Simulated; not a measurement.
Defect: Cl vacancy in CaCl2 (Pnnm), charge state +1. Level of theory: PBE, PAW (plane waves to 420 eV).

Settings: 72 host sites, the relaxed PBE lattice, the Γ point alone, smearing 0.01 eV, spin-restricted, no image-charge correction. No zero-point or tunnelling terms. The charge state is imposed; whether it is stable for some Fermi level was not computed. Forms of the defect that were not tried may lie lower.

Barriers: single points on a 2×2×2 k-point mesh shifted by half a step at the bands' geometries.

The step: a nearby Cl atom hops onto the vacant site. Atoms about the jump, Cartesian Å from the middle of the jump, before and after:

```json
[
 {"atom": "Cl1", "x0": "1.50", "y0": "0.34", "z0": "-1.00", "x1": "-1.50", "y1": "-0.34", "z1": "1.00"},
 {"atom": "Ca2", "x0": "-0.14", "y0": "-1.84", "z0": "-1.25", "x1": "-0.53", "y1": "-1.89", "z1": "-1.02"},
 {"atom": "Ca3", "x0": "2.88", "y0": "1.59", "z0": "1.08", "x1": "3.09", "y1": "1.78", "z1": "1.30"}
]
```

Task: Predict the transition state.

Result: 
| atom | x | y | z |
|---|---|---|---|
| Cl1 | 0.25 | 0.18 | 0.34 |
| Ca2 | -0.31 | -1.94 | -1.15 |
| Ca3 | 2.64 | 1.50 | 1.20 |
It lies 0.45 eV above the start and 0.45 eV above the end. The saddle point's order was not checked.
